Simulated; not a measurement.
Start of a relaxation of AlN (rock salt start, 16-atom cell) (held in this type by symmetry, stable or not):

```xyz
16
Lattice="0.0000 4.0690 4.0690 4.0690 0.0000 4.0690 4.0690 4.0690 0.0000" Properties=species:S:1:pos:R:3 pbc="T T T"
Al     0.0000     0.0000     0.0000
Al     2.0345     2.0345     0.0000
Al     2.0345     0.0000     2.0345
Al     4.0690     2.0345     2.0345
Al     0.0000     2.0345     2.0345
Al     2.0345     4.0690     2.0345
Al     2.0345     2.0345     4.0690
Al     4.0690     4.0690     4.0690
N      2.0345     2.0345     2.0345
N      4.0690     4.0690     2.0345
N      4.0690     2.0345     4.0690
N      6.1036     4.0690     4.0690
N      2.0345     4.0690     4.0690
N      4.0690     6.1036     4.0690
N      4.0690     4.0690     6.1036
N      6.1036     6.1036     6.1036
```

These are r2SCAN (plane waves to 500 eV, PAW) values and carry that method's errors. Spin–orbit coupling is left out. Its k-point mesh 6×6×6, Fermi–Dirac width 0.05 eV.

Held fixed: nothing of the cell; free forces relaxed under 0.03 eV/Å.

Task: What does it relax into, and how much energy is released?

Result: The energy falls by 0.060 eV, and the end has space group Fm-3m, which the start had and the run cannot lower.

```xyz
16
Lattice="0.0000 4.0372 4.0372 4.0372 0.0000 4.0372 4.0372 4.0372 0.0000" Properties=species:S:1:pos:R:3 pbc="T T T"
Al     0.0000     0.0000     0.0000
Al     2.0186     2.0186     0.0000
Al     2.0186     0.0000     2.0186
Al     4.0372     2.0186     2.0186
Al     0.0000     2.0186     2.0186
Al     2.0186     4.0372     2.0186
Al     2.0186     2.0186     4.0372
Al     4.0372     4.0372     4.0372
N      2.0186     2.0186     2.0186
N      4.0372     4.0372     2.0186
N      4.0372     2.0186     4.0372
N      6.0558     4.0372     4.0372
N      2.0186     4.0372     4.0372
N      4.0372     6.0558     4.0372
N      4.0372     4.0372     6.0558
N      6.0558     6.0558     6.0558
```
